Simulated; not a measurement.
**By hand: energy of the free Cs2O(0001) layer (cell A) over Cs2O (R-3m)**

Consider the energy of the free Cs2O(0001) layer (cell A) over Cs2O (R-3m). Reaction: Cs2O (R-3m) → cell A. The sign is products less reactants. The value is per atom of the right-hand side.

A: a layer of Cs2O (R-3m), 3 atoms, hexagonal cell of 4.25 Å (15.7 Å²), symmetry P-3m1 within 0.02 Å, 3.0 Å thick under 16 Å of vacuum, in-plane vectors held at the crystal's; planes from bottom to top: Cs | O | Cs; all atoms within 0.5 Å of the crystal's sites, in a cell too small to show a reconstruction; spin state with PBE: run without spin.

Setting: static, neutral cells (PAW) whose structures rest at the PBE level. The program runs with its default PAW set. Other levels take these structures. The crystal's lattice was relaxed with PBE without dispersion, which barely binds the layers and leaves them 7.53 Å apart, much farther than in real Cs2O. The LDA value is taken at this stretched spacing, so it understates the binding that LDA gives at its own spacing, and neither value is an estimate of the real exfoliation energy. A dispersion term (D3(BJ), or D4 for r2SCAN) was computed beside these levels and is taken off wherever the name lacks it. The runs are scalar-relativistic, without spin-orbit coupling.

Total energies of the cells in eV, at zero smearing width. They compare only within one column; the weights balance every element.

```tsv
cell	atoms	weight	PBE	LDA
A: Cs2O(0001) layer	3	+1	-11909.41879	-11565.70869
Cs2O (R-3m)	3	−1	-11909.43445	-11565.75749
```

PBE: (-11909.41879) − (-11909.43445) = 0.016 eV; dividing by 3 atoms gives 5 meV/atom.

LDA: (-11565.70869) − (-11565.75749) = 0.049 eV; dividing by 3 atoms gives 16 meV/atom.
